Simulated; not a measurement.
**Defect calculation: Al interstitial started as a split pair with Si in 4H silicon carbide**

All values below come from PBE, PAW (plane waves to 420 eV). Cell: 96 sites, 3×2×1 repeats of a cell of 16 atoms; final energies on a 2×2×2 shifted mesh. Site at the start: split with Si(k). Charged cells carry a point-charge image correction with potential alignment at far atoms. Dielectric constants: PBE linear response of the host. Host gap at this level: 2.23 eV. A cell of this size leaves errors of a few tenths of an eV. PBE underestimates the host's gap, which shifts levels and can delocalise carriers. Spin–orbit coupling is left out. Each state is the lowest found from its start.

Formation energies E_f are given with the Fermi level at the valence-band maximum. Chemical conditions: C-rich (Δμ(Al) = -0.16 eV, bounded by Al4C3 (R-3m); only phases computed here count, gases as isolated molecules at 0 K). Reference phases: Al: fcc Al.

The name describes the start; the neighbours show where the atoms ended.

Charges with a result: +3, +2, +1, 0. Others weren't obtained, and one of them could lie lower, also by skipping a charge.

```csv
charge,moment (μB),largest move off a lattice site (Å),neighbours of the last Al atom of the defect at the end (Å),image correction with alignment (eV),"E_f, C-rich (eV)"
+3,not spin-polarised,0.33,"C 1.87, C 2.06, C 2.06, Si 2.25, Si 2.26",1.96,5.00
+2†,1.0,0.33,"C 1.84, C 2.04, C 2.04, Si 2.21, Si 2.30, Si 2.44, Si 2.44",1.02,–
+1*,not spin-polarised,0.34,"C 1.84, C 2.04, C 2.05, Si 2.18, Si 2.32, Si 2.42, Si 2.42",–,–
0*,quenched,0.34,"C 1.84, C 2.04, C 2.04, Si 2.19, Si 2.33, Si 2.42, Si 2.42",–,–
```

* At this level the carrier isn't localised at the defect: at charge +1 electrons occupy the conduction band; at charge 0 electrons occupy the conduction band. Such a state is shallow or no state of the defect, and this cell gives it no level.

† Not settled in this cell, so no level is given: charge +2: carriers not clearly localised.

Starting moments that weren't kept: charge 0 began with 1 μB and ended with 0.0.

Not the lowest form: the same atoms on another site or from another start ended lower, by 1.38 eV at charge +3; by 1.43 eV at charge +2.

Flagged in the runs: a host whose relaxation on this sampling wasn't shown to rest, a strain field that reaches the edge of the cell.
